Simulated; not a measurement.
A structure of tetragonal WSi2 (0 0 1) on 4H silicon carbide (1 0 0) (film strained to the substrate, started from cuts of the bulks and a machine-learned relaxation; slabs Si18C18 and W12Si24, which can lie off the formulas) off equilibrium:

```
CELL_PARAMETERS angstrom
     10.12928     0.00000     0.11297
      0.00000     3.09409     0.02113
      1.17783    -0.05310    28.81167
ATOMIC_POSITIONS crystal
  Si 0.50805 0.89073 0.02537
  Si 0.02291 0.86909 0.03438
  C  0.69667 0.87761 0.02780
  C  0.20126 0.97129 0.03543
  Si 0.49853 0.39885 0.12194
  Si 0.99744 0.39067 0.12472
  Si 0.75022 0.88965 0.09001
  Si 0.26093 0.45845 0.06537
  C  0.68500 0.38940 0.12139
  C  0.18408 0.41607 0.12610
  C  0.93620 0.89072 0.09303
  C  0.44606 0.40165 0.05931
  Si 0.48218 0.89338 0.21561
  Si 0.98101 0.88729 0.21722
  Si 0.73636 0.38968 0.18427
  Si 0.24347 0.91116 0.15659
  C  0.66898 0.88871 0.21556
  C  0.16780 0.89568 0.21784
  C  0.92314 0.38859 0.18583
  C  0.43112 0.89992 0.15328
  Si 0.46617 0.39091 0.30821
  Si 0.96588 0.37946 0.30937
  Si 0.72005 0.88536 0.27829
  Si 0.22573 0.39295 0.24900
  C  0.65199 0.38433 0.30946
  C  0.15251 0.38325 0.31015
  C  0.90682 0.88135 0.27882
  C  0.41373 0.39286 0.24639
  Si 0.44104 0.92981 0.39949
  Si 0.95854 0.86925 0.39875
  Si 0.69982 0.37815 0.37236
  Si 0.20645 0.88201 0.34371
  C  0.62796 0.87771 0.40115
  C  0.13802 0.86932 0.40256
  C  0.88601 0.37246 0.37160
  C  0.39464 0.89023 0.33831
  W  0.53129 0.81422 0.65039
  W  0.86811 0.81463 0.65106
  W  0.20509 0.81414 0.65171
  Si 0.69321 0.31098 0.69556
  Si 0.02785 0.31284 0.69468
  Si 0.36322 0.30837 0.69852
  Si 0.59605 0.82711 0.46596
  Si 0.89656 0.83134 0.47660
  Si 0.21300 0.82644 0.45803
  W  0.71998 0.32612 0.51832
  W  0.07109 0.32422 0.51684
  W  0.39676 0.31701 0.49568
  Si 0.52086 0.81890 0.55502
  Si 0.89030 0.82302 0.56171
  Si 0.25153 0.81957 0.55250
  Si 0.70235 0.31740 0.60598
  Si 0.05164 0.31607 0.60542
  Si 0.37220 0.31683 0.60661
  W  0.44026 0.77191 0.93989
  W  0.84062 0.81663 0.92298
  W  0.14661 0.77351 0.91960
  Si 0.75002 0.37323 0.99378
  Si 0.98676 0.33964 0.97333
  Si 0.26079 0.23614 0.97528
  Si 0.51748 0.80568 0.74364
  Si 0.84957 0.80600 0.74330
  Si 0.19355 0.80589 0.74389
  W  0.67597 0.30326 0.78687
  W  0.01146 0.30431 0.78519
  W  0.35600 0.30168 0.79092
  Si 0.52329 0.79943 0.84309
  Si 0.82526 0.80199 0.83353
  Si 0.17367 0.79953 0.83069
  Si 0.63395 0.30104 0.91674
  Si 0.99425 0.29867 0.87405
  Si 0.33472 0.27653 0.88077
```

These are PBE (plane waves to 420 eV, PAW) values and carry that method's errors. Spin–orbit coupling is left out; the runs are not spin-polarised. Its k-point mesh 3×8×1, Fermi–Dirac width 0.05 eV.

Task: What forces act on the atoms (eV/Å, in the order given), and what is the pressure?

Result: 
| atom | Fx | Fy | Fz |
|---|---|---|---|
| Si1 | -0.761 | 0.060 | -0.051 |
| Si2 | -0.172 | 0.399 | -0.051 |
| C3 | 0.363 | 0.230 | 0.574 |
| C4 | 0.293 | 0.622 | 0.234 |
| Si5 | -0.253 | -0.031 | -0.421 |
| Si6 | -0.164 | 0.135 | -0.156 |
| Si7 | -0.166 | -0.024 | 0.174 |
| Si8 | 0.283 | -0.293 | 0.014 |
| C9 | 0.042 | 0.047 | 0.243 |
| C10 | 0.043 | 0.268 | 0.077 |
| C11 | 0.513 | -0.099 | 0.099 |
| C12 | 0.320 | -0.191 | 0.941 |
| Si13 | -0.094 | 0.015 | -0.149 |
| Si14 | -0.149 | 0.040 | -0.067 |
| Si15 | -0.066 | -0.021 | -0.007 |
| Si16 | -0.217 | -0.085 | -0.120 |
| C17 | -0.033 | 0.002 | 0.063 |
| C18 | 0.188 | 0.084 | 0.102 |
| C19 | 0.210 | -0.024 | 0.036 |
| C20 | 0.026 | -0.076 | 0.285 |
| Si21 | -0.098 | 0.011 | 0.012 |
| Si22 | -0.492 | 0.015 | 0.251 |
| Si23 | 0.015 | -0.008 | -0.017 |
| Si24 | -0.193 | -0.021 | -0.256 |
| C25 | -0.125 | -0.038 | -0.117 |
| C26 | -0.212 | 0.071 | 0.473 |
| C27 | 0.251 | 0.023 | -0.254 |
| C28 | 0.102 | 0.005 | 0.177 |
| Si29 | 0.450 | -0.068 | 0.998 |
| Si30 | -0.979 | -0.025 | 0.762 |
| Si31 | 0.217 | 0.070 | 0.020 |
| Si32 | 0.371 | 0.057 | -1.373 |
| C33 | -0.463 | -0.227 | -0.002 |
| C34 | 0.297 | -0.050 | -0.071 |
| C35 | 0.905 | -0.068 | -0.756 |
| C36 | -0.281 | 0.102 | 0.185 |
| W37 | -0.406 | -0.021 | -0.128 |
| W38 | 0.067 | -0.007 | -0.323 |
| W39 | 0.606 | -0.052 | -0.524 |
| Si40 | 0.022 | -0.010 | 0.458 |
| Si41 | -0.013 | -0.033 | 0.597 |
| Si42 | -0.058 | 0.035 | -0.198 |
| Si43 | 0.769 | 0.138 | -0.264 |
| Si44 | -0.166 | -0.030 | -0.554 |
| Si45 | -0.286 | 0.033 | 0.142 |
| W46 | 0.163 | 0.074 | 0.599 |
| W47 | -0.277 | 0.074 | 0.309 |
| W48 | -0.090 | -0.196 | 0.346 |
| Si49 | 1.767 | 0.027 | -0.026 |
| Si50 | -0.281 | -0.017 | 0.099 |
| Si51 | -1.702 | 0.023 | -0.105 |
| Si52 | 0.344 | -0.005 | -0.340 |
| Si53 | -0.260 | 0.026 | -0.203 |
| Si54 | 0.232 | 0.002 | 0.436 |
| W55 | 0.751 | 0.338 | -1.349 |
| W56 | -0.258 | -0.954 | -0.168 |
| W57 | -0.314 | -0.069 | -0.595 |
| Si58 | -0.417 | 0.422 | 0.319 |
| Si59 | -0.088 | 0.107 | -0.634 |
| Si60 | 0.604 | -0.560 | 0.249 |
| Si61 | 0.424 | 0.003 | 0.204 |
| Si62 | 0.073 | 0.027 | -0.386 |
| Si63 | -0.358 | 0.022 | -0.249 |
| W64 | -0.097 | -0.002 | 0.215 |
| W65 | 0.207 | -0.096 | 0.410 |
| W66 | -0.585 | -0.072 | -1.040 |
| Si67 | -0.268 | -0.117 | -0.434 |
| Si68 | 0.134 | -0.016 | 0.411 |
| Si69 | -0.050 | -0.064 | 0.643 |
| Si70 | 0.655 | -0.082 | -0.430 |
| Si71 | 0.058 | 0.039 | 0.360 |
| Si72 | -0.875 | 0.104 | 0.301 |

Pressure: -0.12 GPa.
